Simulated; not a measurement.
Element substitutions in Ge

The parent structure is Ge (space group P6_3/mmc, No. 194; a = 3.995 Å, c = 6.599 Å; a cell from a computed database, its experimental status unchecked).

Each row replaces one element on all its sites; cell and atoms are relaxed.

All numbers come from an electronic-structure code, r2SCAN, PAW, cutoff 500 eV, spin-orbit coupling left out, earlier PAW set.

```
change          space group  band gap     density  shortest interatomic distance
-------  ------------------  --------  ----------  -----------------------------
base     P6_3/mmc (No. 194)   0.10 eV  5.29 g/cm³                        2.452 Å
Ge → Se  P6_3/mmc (No. 194)      zero         ___                            ___
Ge → Ag    P6/mmm (No. 191)      zero         ___                        2.686 Å
Ge → Si  P6_3/mmc (No. 194)       ___  2.31 g/cm³                        2.353 Å
```

Problem. Complete the table.

Solution. 
- Ge → Se, density: 3.45 g/cm³
- Ge → Se, shortest interatomic distance: 2.569 Å
- Ge → Ag, density: 7.11 g/cm³
- Ge → Si, band gap: 0.61 eV

Whether these cells are dynamically stable was not tested. As relaxed here, Se and Ag are hypothetical phases, not in the database extracts checked. For Si in this form, whether it has been made was not checked. Ag changed its space group on relaxing and left the parent's structure type; Se kept the space group but changed shape markedly and may have left the structure type too. This is not the structure that Ge has at room temperature and ambient pressure. This is not the structure that Si has at room temperature and ambient pressure. The small gap of Ge can be the functional's error rather than a property of the material.
